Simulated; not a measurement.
Ru (Fm-3m, No. 225, 1 atoms in the cell; start COD 1534914; another form than the element's usual one)

The numbers are results of r²SCAN+rVV10 (plane waves, PAW), not measurements.

Numerical settings: plane-wave cutoff 560 eV, 24×24×24 k mesh, Fermi–Dirac smearing 0.05 eV, no spin polarisation, scalar-relativistic PAW data made under PBE.

Cell (relaxed at this level):

Ru is taken in the cubic space group Fm-3m (No. 225), the fcc (Cu type) structure, Pearson symbol cF4. Conventional cell: a = b = c = 3.777 Å, α = β = γ = 90.00°. Ru on 4a is surrounded by 12 Ru at 2.671 Å (cuboctahedral). (Neighbours: up to the widest gap in distance over summed covalent radii, below 1.35, at either atom.)
(The calculation used a cell of 1 atom; values per cell refer to that cell.)

For Ru (Fm-3m, No. 225, 1 atoms in the cell; start COD 1534914; another form than the element's usual one), the band gap is none.

Note: the relaxation could not lower the start's symmetry, so the cell can be a saddle point above a distorted one.

Spin–orbit coupling is not included.

Computed values are for the static lattice.

The program is a quantum-chemistry and plane-wave code.
